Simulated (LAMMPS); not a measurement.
MD of HfO2 (fluorite) with 16 % of Hf sites La at zero pressure over temperature, 748 atoms; each row names its start.

Computed with classical MD, Buckingham potential of Lewis and Catlow, J. Phys. C 18, 1149 (1985), first set, used with rigid ions (no shells), PPPM sums, short-range terms cut at 10 Å, modified for these runs by an r^-4 repulsive force inside the short-range force's maximum (LAMMPS).

| T (K), start | state | volume | enthalpy | first peak of g(r), Hf-O | coordination number of La by O |
|---|---|---|---|---|---|
| 1200, crystal | crystal with O moved off the starting sites; no diffusion seen in 100 ps | 12.2446 ± 0.0008 Å³/atom | -35.0294 ± 0.0006 eV/atom | 2.15 Å, height 6.2 | 7.86 (counted to 3.42 Å) |
| 1500, crystal | crystal in place, with slow hops of O within 100 ps | 12.320 ± 0.002 Å³/atom | -34.9491 ± 0.0009 eV/atom | 2.14 Å, height 5.8 | 7.89 (counted to 3.38 Å) |
| 2000, crystal | crystal in place, with slow hops of O within 100 ps | 12.458 ± 0.002 Å³/atom | -34.807 ± 0.001 eV/atom | 2.12 Å, height 5.1 | 7.82 (counted to 3.34 Å) |
| 2500, crystal | superionic: O diffuses in a host lattice that stays in place | 12.6062 ± 0.0009 Å³/atom | -34.671 ± 0.001 eV/atom | 2.12 Å, height 4.8 | 7.86 (counted to 3.38 Å) |

Caution: the potential ionic pair potential lewis1985a is fitted to static crystal properties with a polarisable anion, which is rigid here.

Caution: the random arrangement on this lattice is imposed, and need not be a phase that exists in equilibrium.

Caution: a run this short can hold a crystal over, or a liquid under, the potential's own melting point, which these runs don't give.

States go by the mean squared displacement: a species diffuses where it passes 1.5 Å², still rises and gives D over 1e-6 cm²/s; a crystal has left its structure where atoms lie 0.35 Å off their sites on average or a cubic box changes its shape by 3 %, or the axial ratios of another lie 8 % off the starting cell's, which the potential's own relaxation can also do.

Each row has its own random arrangement of La and O vacancies, so part of the difference between rows comes from the arrangement and not from temperature. Uncertainties are statistical and leave out this scatter and the potential's own error.
